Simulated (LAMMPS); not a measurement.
Surface tension of liquid Ag over temperature.

Method: classical MD, pair style eam, the elements' _u3.eam files (universal-3 set of Foiles, Baskes and Daw) (LAMMPS).

```tsv
T (K)	surface tension	excess energy
1240	0.32 ± 0.02 N/m	0.58 J/m²
1420	0.28 ± 0.02 N/m	0.56 J/m²
1670	0.29 ± 0.02 N/m	0.55 J/m²
```

Errors shown are sampling errors alone.
